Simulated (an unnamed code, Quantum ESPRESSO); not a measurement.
## Code comparison for Rb2Te (Fm-3m, 3 atoms in the cell)

Self-consistent single point.

```
CELL_PARAMETERS angstrom
      0.00000     4.28111     4.28111
      4.28111     0.00000     4.28111
      4.28111     4.28111     0.00000
ATOMIC_POSITIONS crystal
  Rb 0.25000 0.25000 0.25000
  Rb 0.75000 0.75000 0.75000
  Te 0.00000 0.00000 0.00000
```

Shared settings, as the unnamed code writes them: kpoints.mp_grid.grid = 6 6 6; magnetization.spin_orbit = true; scf.occupations.method = fermi_dirac; scf.occupations.width = 0.02 eV. Potentials and cutoffs stand in the table.

| code | model | pressure (GPa) | gap on the mesh (eV) | cutoff |
|---|---|---|---|---|
| Quantum ESPRESSO | LDA (PZ), spin-orbit coupling, PseudoDojo fully relativistic norm-conserving (PBE) pseudopotentials | -1.25 | 1.462 | 80 Ry |
| unnamed code | LDA (PW92) with spin-orbit coupling, PAW files made with PBE | -1.26 | 1.460 | 420 eV |

Gaps are read on the mesh.

The spread over the programs that give each value: pressure within 0.01 GPa.

The unnamed code's pressure is given at a fixed set of plane waves, as the other plane-wave codes print theirs. The same LDA comes in different parametrisations, which differ slightly.

The starting cell comes from a database of computed structures (which also holds hypothetical and non-ambient phases and stackings), without a prior relaxation at this level.

Left out of this page: Elk (with a known weakness of the program); FLEUR (failed or unconverged).

Keys are those of the unnamed code.
